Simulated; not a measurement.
The starting structures come from a database of crystals and need not be the phases stable at ambient conditions.

By LDA and PBEsol, the system below comes out a metal.

Data:

```yaml
crystal:
  lattice:
    - [4.04639, 0.00000, 0.00000]
    - [-0.02861, 4.04629, 0.00000]
    - [2.00889, 2.02314, 2.87133]
  atoms:
    - { symbol: Al, position: [0.25000, 0.75000, 0.50000] }
    - { symbol: Al, position: [0.75000, 0.25000, 0.50000] }
    - { symbol: Cu, position: [0.50000, 0.50000, 0.00000] }
```

Space group of this cell: I4/mmm. The cell is taken as given.

The current runs along the normal of the first two printed vectors, the (110) plane. All runs by the program, plane waves and PAW, without spin-orbit coupling; the base is PBEsol.

| run | mean pressure (GPa) | G/A, both spins (10¹⁵ S/m²) |
|---|---|---|
| base | -0.1 | 0.82 |
| all lengths scaled by 0.98 | 7.1 | 0.84 |
| all lengths scaled by 1.02 | -5.5 | 0.79 |
| lda in place of pbesol | -3.2 | 0.82 |
| lengths across the current scaled by 0.98, ions clamped | 4.5 | ? |
| lengths across the current scaled by 1.02, ions clamped | -3.9 | 0.78 |
| lengths along the current scaled by 0.97, ions clamped | 3.3 | 0.82 |
| lengths along the current scaled by 1.03, ions clamped | -3.0 | 0.79 |

**Question.** Fill in the missing entries.

**Answer.** 
- lengths across the current scaled by 0.98, ions clamped, G/A, both spins (10¹⁵ S/m²): 0.83
